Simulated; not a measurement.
A self-consistent single point of Fe₂Ge (P6mm, 3 atoms in the cell) with the unnamed code.

Computed with PBEsol, harder PAW files (source: dft) made with PBE (plane waves; the unnamed code).

```
Fe2Ge
1.0
    4.17612     0.00000     0.00000
   -2.08806     3.61663     0.00000
    0.00000     0.00000     2.63435
Fe Ge
2 1
Direct
  0.66667   0.33333   0.50000
  0.33333   0.66667   0.50000
  0.00000   0.00000   0.01898
```
Moments meant for the start (each program seeds them in its own way; μB, in the order of the atoms Fe Fe Ge): 4.0 4.0 0.0.

Reference input (self-consistent single point, DFT, PBEsol, plane waves, default PAW files made with PBE): basis.ecutwfc = 30.9 Ry; kpoints.mp_grid.grid = 7 7 8; hamiltonian.xc = pbesol; hamiltonian.pseudopotentials = {kind: paw} (the program's default PAW files); magnetization.spin_polarized = true; scf.occupations.method = fermi_dirac; scf.occupations.width = 0.0073 Ry. This run's input differs from it in these lines:

Unnamed-code input:
```diff
@@ -10,3 +10,3 @@
 basis:
-  ecutwfc: 30.9 Ry
+  ecutwfc: 124.2 Ry
 kpoints:
@@ -15,3 +15,3 @@
   xc: pbesol
-  pseudopotentials: { kind: paw }
+  pseudopotentials: { kind: paw, source: dft }
 magnetization:
```

Output, abridged:

```
SCF iter   1: F=—  HF=-13159.037737 eV  |F-HF|=—  |Δ(HF+E_count)|=         —  Δρ=9.79e-2 (↑8.82e-2 ↓9.79e-2)  dr2=8.08e-1  dr2_m=3.02e0  M=5.136 μB ∫|m|=5.194 μB  β_m=0.30  ethr=1.75e-3  ⟨swp⟩=1.3  Hψ=15463  notcnv=0
Mixer restart at iter 1: flushing history
all-band conjugate gradients solve this SCF's bands
preconditioner: auto → none
   [... lines left out ...]
SCF iter   9: F=—  HF=-13158.848657 eV  |F-HF|=—  |Δ(HF+E_count)|=  2.29e-10  Δρ=1.10e-5 (↑1.10e-5 ↓1.05e-5)  dr2=6.62e-8  dr2_m=2.49e-8  M=5.072 μB ∫|m|=5.147 μB  β_m=0.74  ethr=5.75e-10  ⟨swp⟩=2.7  Hψ=4948  notcnv=0  defer=146
SCF iter  10: F=-13158.848657 eV  HF=-13158.848657 eV  |F-HF|=1.10e-8  |Δ(HF+E_count)|=   1.32e-8  Δρ=3.55e-6 (↑3.55e-6 ↓2.23e-6)  dr2=1.07e-8  dr2_m=6.44e-10  M=5.072 μB ∫|m|=5.147 μB  ethr=1.44e-10  ⟨swp⟩=10.8  Hψ=15401  notcnv=0
SCF 1 converged in 10 iterations: F = -13158.848657 eV  dr2 = 1.07e-8
Magnetization: 5.0721 μB (25.5360 up, 20.4640 down)
Absolute magnetization: 5.1473 μB (∫|ρ↑−ρ↓|, with the PAW one-centre terms)
Spin contamination: 0.0816 ħ² per cell (⟨S²⟩ above its minimum at these occupations)
Per-site moments (μB) at R_I (Å): [(2.45207484485986, 0.9945722703506923), (2.4520748448598595, 0.9945722703506923), (0.025464007717901468, 1.0866689625000001)]
Free energy (F): -13158.848657 eV
Internal energy: -13158.757168 eV  (E = F + TS)
E sigma→0 (E₀):  -13158.802912 eV
Entropy (-TS):   -0.091490 eV (-30.497 meV/atom)
Fermi energy:    17.361778 eV
--- Forces (eV/Å), atoms counted from 1 ---
  atom   1  Fe    -0.00000000    -0.00000000     0.02011610
  atom   2  Fe     0.00000000     0.00000000     0.02011610
  atom   3  Ge     0.00000000     0.00000000    -0.04023199
--- Stress (GPa, compression-positive) ---
       -8.202041       0.000000       0.000000
        0.000000      -8.202041      -0.000000
        0.000000      -0.000000      -6.446239
  P = ⅓ Tr σ = -7.6168 GPa (-76.168 kbar)
  The stress holds the Pulay correction. Without it, at fixed plane waves, as pw.x and ABINIT print it: P = -7.6174 GPa
```

The run converged in 10 iterations. Against the reference run the pressure hardly changes (-7.64 to -7.62 GPa), the largest force stays at 0.040 eV/Å and the size of the net moment stays at 1.69 μB/atom.

The starting cell comes from a database of computed structures (which also holds hypothetical and non-ambient phases and stackings), without a prior relaxation at this level. Its lattice was rescaled by up to half a per cent. One atom was moved a little off its site on purpose. The magnetic order is the one reached from the typed start; others were not searched systematically. The unnamed code's pressure includes its estimate of the finite-basis (Pulay) stress.

Cost on one core of a shared machine: roughly 2 min.
